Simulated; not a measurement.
A (0001) superlattice of 5 layers of MgO and 7 of ZnO (both in the wurtzite type), in-plane lattice that of GaN; the cell holds Mg5O12Zn7 (MgO held in this type, which need not be the stable form). The layers are 13.2 Å (MgO) and 18.8 Å (ZnO) thick, and the averaged potential energy of an electron has a slope of +3.1 MV/cm × e in MgO.

Calculation: PBE (plane waves to 420 eV, PAW). Spin–orbit coupling is left out. Its k-point mesh 9×9×1, Fermi–Dirac width 0.01 eV.

Task: What slope does periodicity ask of ZnO, and what drop builds up across MgO?

Result: The potential must return over a period, so the slope in ZnO is −(+3.1) × 13.2 / 18.8 = -2.2 MV/cm × e if the steps at the two interfaces cancel; the supercell shows -1.9. The drop across MgO is 0.41 eV.
